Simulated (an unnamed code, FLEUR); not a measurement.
An unnamed-code input for a self-consistent single point of LaMg6Nb (Amm2, 8 atoms in the cell) (DFT, PBEsol, plane waves, PAW files made with PBE):

Unnamed-code input:
```yaml
crystal:
  lattice:
    - [4.971573, 0.000000, 0.000000]
    - [0.000000, 3.185433, 5.666788]
    - [0.000000, -3.185433, 5.666788]
  atoms:
    - { symbol: La, position: [0.000000, 0.807370, 0.807370] }
    - { symbol: Mg, position: [0.000000, 0.810320, 0.338140] }
    - { symbol: Mg, position: [0.000000, 0.338140, 0.810320] }
    - { symbol: Mg, position: [0.000000, 0.333280, 0.333280] }
    - { symbol: Mg, position: [0.500000, 0.666420, 0.187920] }
    - { symbol: Mg, position: [0.500000, 0.187920, 0.666420] }
    - { symbol: Mg, position: [0.500000, 0.169280, 0.169280] }
    - { symbol: Nb, position: [0.500000, 0.687250, 0.687250] }
kpoints:
  mp_grid: { grid: [4, 3, 3] }
hamiltonian:
  xc: pbesol
  pseudopotentials: { paw: { folder: ./paw }, kind: paw }
scf:
  occupations: { method: gaussian, width: 0.0147 Ry }
output:
  forces: true
  eigenvalues: true
  stress: true
```

Give the FLEUR input for the same structure, mesh, smearing and functional.

This is the input that was run; spellings and numerical settings could be chosen otherwise.

Input of the input generator:

```
LaMg6Nb FLAPW
&input film=f /
9.3949113786 0.0000000000 0.0000000000
0.0000000000 6.0195959583 10.7086773263
0.0000000000 -6.0195959583 10.7086773263
1.0
1.0 1.0 1.0

8
57 0.0000000000 0.8073700000 0.8073700000
12 0.0000000000 0.8103200000 0.3381400000
12 0.0000000000 0.3381400000 0.8103200000
12 0.0000000000 0.3332800000 0.3332800000
12 0.5000000000 0.6664200000 0.1879200000
12 0.5000000000 0.1879200000 0.6664200000
12 0.5000000000 0.1692800000 0.1692800000
41 0.5000000000 0.6872500000 0.6872500000

&comp jspins=1 /
&exco xctyp='PBEs' /
&kpt div1=4 div2=3 div3=3 gamma=t /
&end /
```

```xml
<?xml version="1.0" encoding="UTF-8" standalone="no"?>
<fleurInput fleurInputVersion="0.39">
   <comment>
      LaMg6Nb FLAPW                                                                                       
   </comment>
   <calculationSetup>
      <cutoffs Kmax="4.0" Gmax="12.0" GmaxXC="12.0" numbands="0"/>
      <scfLoop itmax="100" minDistance="0.00001" maxIterBroyd="15" imix="Anderson" alpha="0.05" precondParam="0.0" spinf="2.0"/>
      <coreElectrons ctail="T" frcor="F" kcrel="0" coretail_lmax="0"/>
      <xcFunctional name="PBEs" relativisticCorrections="F"/>
      <magnetism jspins="1"/>
      <soc l_soc="F" theta="0.0" phi="0.0" spav="F"/>
      <expertModes spex="0" secvar="F"/>
      <geometryOptimization l_f="T" forcealpha="1.0" forcemix="BFGS" epsdisp="0.00001" epsforce="0.00001"/>
      <ldaU l_linMix="F" mixParam="0.05" spinf="1.0"/>
   </calculationSetup>
   <cell>
      <bzIntegration valenceElectrons="84.0" mode="gauss" fermiSmearingEnergy="0.00734986">
         <kPointListSelection listName="default-1"/>
         <!-- k-points included here -->
         <xi:include xmlns:xi="http://www.w3.org/2001/XInclude" href="kpts.xml"> </xi:include>
      </bzIntegration>
      <!-- symmetry operations included here -->
      <xi:include xmlns:xi="http://www.w3.org/2001/XInclude" href="sym.xml"> </xi:include>
      <bulkLattice scale="1.0">
         <bravaisMatrix>
            <row-1>    9.3949113785999998     0.0000000000000000     0.0000000000000000</row-1>
            <row-2>    0.0000000000000000     6.0195959583000000    10.7086773263000001</row-2>
            <row-3>    0.0000000000000000    -6.0195959583000000    10.7086773263000001</row-3>
         </bravaisMatrix>
      </bulkLattice>
   </cell>
   <atomSpecies>
      <species name="Lanthanum (La)" element="La" atomicNumber="57">
         <mtSphere radius="2.55" gridPoints="879" logIncrement="0.015"/>
         <atomicCutoffs lmax="10" lnonsphr="8"/>
         <electronConfig flipSpins="F">
            <coreConfig>(1s1/2) (2s1/2) (2p1/2) (2p3/2) (3s1/2) (3p1/2) (3p3/2) (4s1/2) (3d3/2) (3d5/2) (4p1/2) (4p3/2) (4d3/2) (4d5/2)</coreConfig>
            <valenceConfig>(5s1/2) (5p1/2) (5p3/2) (6s1/2) (5d3/2) (5d5/2)</valenceConfig>
            <stateOccupation state="(5d3/2)" spinUp="0.2" spinDown="0.2"/>
            <stateOccupation state="(5d5/2)" spinUp="0.3" spinDown="0.3"/>
         </electronConfig>
         <energyParameters s="6" p="6" d="5" f="4"/>
         <lo type="SCLO" l="0" n="5" eDeriv="0"/>
         <lo type="SCLO" l="1" n="5" eDeriv="0"/>
      </species>
      <species name="Magnesium (Mg)" element="Mg" atomicNumber="12">
         <mtSphere radius="2.68" gridPoints="925" logIncrement="0.013"/>
         <atomicCutoffs lmax="10" lnonsphr="8"/>
         <electronConfig flipSpins="F">
            <coreConfig>(1s1/2)</coreConfig>
            <valenceConfig>(2s1/2) (2p1/2) (2p3/2) (3s1/2)</valenceConfig>
         </electronConfig>
         <energyParameters s="3" p="3" d="3" f="4"/>
         <lo type="SCLO" l="0" n="2" eDeriv="0"/>
         <lo type="SCLO" l="1" n="2" eDeriv="0"/>
      </species>
      <species name="Niobium (Nb)" element="Nb" atomicNumber="41">
         <mtSphere radius="2.55" gridPoints="879" logIncrement="0.015"/>
         <atomicCutoffs lmax="10" lnonsphr="8"/>
         <electronConfig flipSpins="F">
            <coreConfig>(1s1/2) (2s1/2) (2p1/2) (2p3/2) (3s1/2) (3p1/2) (3p3/2) (3d3/2) (3d5/2)</coreConfig>
            <valenceConfig>(4s1/2) (4p1/2) (4p3/2) (5s1/2) (4d3/2) (4d5/2)</valenceConfig>
            <stateOccupation state="(5s1/2)" spinUp="0.5" spinDown="0.5"/>
            <stateOccupation state="(4d3/2)" spinUp="0.8" spinDown="0.8"/>
            <stateOccupation state="(4d5/2)" spinUp="1.2" spinDown="1.2"/>
         </electronConfig>
         <energyParameters s="5" p="5" d="4" f="4"/>
         <lo type="SCLO" l="0" n="4" eDeriv="0"/>
         <lo type="SCLO" l="1" n="4" eDeriv="0"/>
      </species>
   </atomSpecies>
   <atomGroups>
      <atomGroup species="Lanthanum (La)">
         <relPos label="                   1">.0000000000 -.1926300000 -.1926300000</relPos>
         <force calculate="T" relaxXYZ="TTT"/>
      </atomGroup>
      <atomGroup species="Magnesium (Mg)">
         <relPos label="                   2">.0000000000 -.1896800000 .3381400000</relPos>
         <relPos label="                   3">.0000000000 .3381400000 -.1896800000</relPos>
         <force calculate="T" relaxXYZ="TTT"/>
      </atomGroup>
      <atomGroup species="Magnesium (Mg)">
         <relPos label="                   4">.0000000000 .3332800000 .3332800000</relPos>
         <force calculate="T" relaxXYZ="TTT"/>
      </atomGroup>
      <atomGroup species="Magnesium (Mg)">
         <relPos label="                   5">1.000/2.000 -.3335800000 .1879200000</relPos>
         <relPos label="                   6">1.000/2.000 .1879200000 -.3335800000</relPos>
         <force calculate="T" relaxXYZ="TTT"/>
      </atomGroup>
      <atomGroup species="Magnesium (Mg)">
         <relPos label="                   7">1.000/2.000 .1692800000 .1692800000</relPos>
         <force calculate="T" relaxXYZ="TTT"/>
      </atomGroup>
      <atomGroup species="Niobium (Nb)">
         <relPos label="                   8">1.000/2.000 -.3127500000 -.3127500000</relPos>
         <force calculate="T" relaxXYZ="TTT"/>
      </atomGroup>
   </atomGroups>
   <output dos="F" band="F" slice="F">
      <checks vchk="F" cdinf="F"/>
      <bandDOS minEnergy="-.5*Htr" maxEnergy="0.5*Htr" sigma="0.015" storeEVData="T"/>
      <vacuumDOS vacdos="F" integ="F" star="F" nstars="0" locx1="0.0" locy1="0.0" locx2="0.0" locy2="0.0" nstm="0" tworkf="0.0"/>
      <unfoldingBand unfoldBand="F" supercellX="1" supercellY="1" supercellZ="1"/>
      <plotting iplot="0" polar="F">
         <plot TwoD="T" vec1="  1.0  0.0  0.0" vec2="  0.0  1.0  0.0" vec3="  0.0  0.0  1.0" zero="  0.0  0.0  0.0" file="plot"/>
      </plotting>
      <chargeDensitySlicing numkpt="0" minEigenval="0.0" maxEigenval="0.0" nnne="0" pallst="F"/>
      <specialOutput eonly="F"/>
      <magneticCircularDichroism mcd="F" energyLo="-10.0" energyUp="0.0"/>
   </output>
  <!-- We include the file relax.xml here to enable relaxations (see documentation) -->
  <xi:include xmlns:xi="http://www.w3.org/2001/XInclude" href="relax.xml"> <xi:fallback/> </xi:include>
</fleurInput>
```

Basis settings and potentials, where a program has them, do not carry over. This input uses DFT, PBEsol, all-electron FLAPW (FLEUR), scalar-relativistic valence. The width in Ry is rounded to four decimals.

The starting cell comes from a database of computed structures (which also holds hypothetical and non-ambient phases and stackings), without a prior relaxation at this level. Its lattice was rescaled by a random factor within 2.5 % of one. For this run, on top of that: lattice scaled by 0.98.
